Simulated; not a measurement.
# Cs2AgBiBr6, response to strain

Base system: Cs2AgBiBr6 (space group Fm-3m, No. 225; a = 10.996 Å). Axes: x, y, z lie along the cube axes.

Strains are applied to the cell and any free atomic positions relax; under biaxial strain the out-of-plane vector relaxes too.

The values are results of plane-wave PAW DFT at the LDA level (unnamed code 420 eV), no spin-orbit coupling, not measurements.

Notes on the quantities. energy relative to the base: free energy F.

```json
[
 {"biaxial strain, plane normal [001], relaxed out of plane (%)": "-3", "energy relative to the base (meV/atom)": "14.3"},
 {"biaxial strain, plane normal [001], relaxed out of plane (%)": "-2.25", "energy relative to the base (meV/atom)": "7.7"},
 {"biaxial strain, plane normal [001], relaxed out of plane (%)": "-1.5", "energy relative to the base (meV/atom)": "3.3"},
 {"biaxial strain, plane normal [001], relaxed out of plane (%)": "-0.75", "energy relative to the base (meV/atom)": "?"},
 {"biaxial strain, plane normal [001], relaxed out of plane (%)": "0", "energy relative to the base (meV/atom)": "0.0"}
]
```

Q: Fit ΔE = Aε² + Bε³ (ε in %) to the rows shown and predict the withheld row.

A: Least squares on the printed values gives A = 1.33 and B = -0.086 meV/atom (largest residual 0.0 meV/atom); this predicts 0.8 meV/atom, and the run gives 0.8 meV/atom, in agreement.

Whether these cells are dynamically stable was not tested.
